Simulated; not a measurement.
diamond-type Ge, (001) cell, strained to Si +1.0% (held in plane at the lattice of Si strained by +1 %): strain -4.08 and -4.08 % in plane, +2.79 % along the normal after relaxing.

```xyz
4
Lattice="3.9077 0.0000 0.0000 0.0000 3.9077 0.0000 0.0000 0.0000 5.9218" Properties=species:S:1:pos:R:3 pbc="T T T"
Ge     0.0000     0.0000     0.0000
Ge     1.9539     0.0000     1.4805
Ge     1.9539     1.9539     2.9609
Ge     0.0000     1.9539     4.4414
```

Levels used, each named beside its values: PBE (plane waves to 420 eV, PAW); r2SCAN (plane waves to 500 eV, PAW); PBE with spin-orbit coupling (plane waves to 420 eV, PAW); HSE06 (plane waves to 420 eV, PAW); HSE06 with spin-orbit coupling (plane waves to 420 eV, PAW). Geometries and values that name no level are of the first. Values not marked SOC have no spin–orbit coupling; PBE gaps are too small against experiment. Its k-point mesh 8×8×5, Fermi–Dirac width 0.01 eV. HSE06 ran on meshes of its own (5×5×4, 4×4×3); its edges and gaps are taken over the mesh and over extra points off it, mostly where PBE has its edges.

All levels ran on one geometry.

```
level       mesh                          gap (eV)  valence edge over the mean potential (eV)  conduction edge (eV)
---------  -----  --------------------------------  -----------------------------------------  --------------------
PBE        8×8×5  closed, bands overlapping by 0.1                                          –                     –
r2SCAN     8×8×5                              0.16                                       4.11                  4.27
HSE06      5×5×4                        (withheld)                                 (withheld)            (withheld)
PBE+SOC    8×8×5  closed, bands overlapping by 0.2                                          –                     –
HSE06+SOC  4×4×3                        (withheld)                                 (withheld)            (withheld)
```

Fill in the missing entries.


- HSE06, gap (eV): 0.50
- HSE06, valence edge over the mean potential (eV): 3.98
- HSE06, conduction edge (eV): 4.48
- HSE06+SOC, gap (eV): 0.42
- HSE06+SOC, valence edge over the mean potential (eV): 4.08
- HSE06+SOC, conduction edge (eV): 4.49
